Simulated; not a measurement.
## O on the 1x1 (10-10) surface of wurtzite AlN (cut with top plane Al + N), one in a 2x1 cell, started at the site 'top Al'

Level of theory: r2SCAN, at the PBE geometry and the start's symmetry (plane waves to 500 eV, PAW).

Set-up: 33 atoms, 8.9 Å thick at the start under the adsorbate (thin: gaps and levels are the slab's own); mesh 3x4x1; 0.01 eV smearing; dipole correction on; single point; on the structure that PBE left under its start's symmetry; spin-polarised, no spin-orbit, no U, no dispersion correction. The run ended with no net moment but with opposite local moments on O (0.71 μB) and a surface N atom (-0.56 μB), a broken-symmetry state. The program's check for a lower electronic state was not made.

```yaml
adsorption energy against ½ O2(g) at the same level: 2.2 kJ/mol
change_of_the_step_from_the_bottom_to_the_top_vacuum_level_against_the_clean_slab: 1.90 eV
height of the binding atom over the mean of the host atoms within 0.3 Å of the top one: 1.874 Å
magnetic_moment_of_the_cell: 0.00 μB
nearest_host_atoms_of_the_binding_atom: Al at 1.76 Å, N at 2.96 Å, N at 3.09 Å
```

A negative adsorption energy means that the adsorbate is more stable on the surface than in its reference.
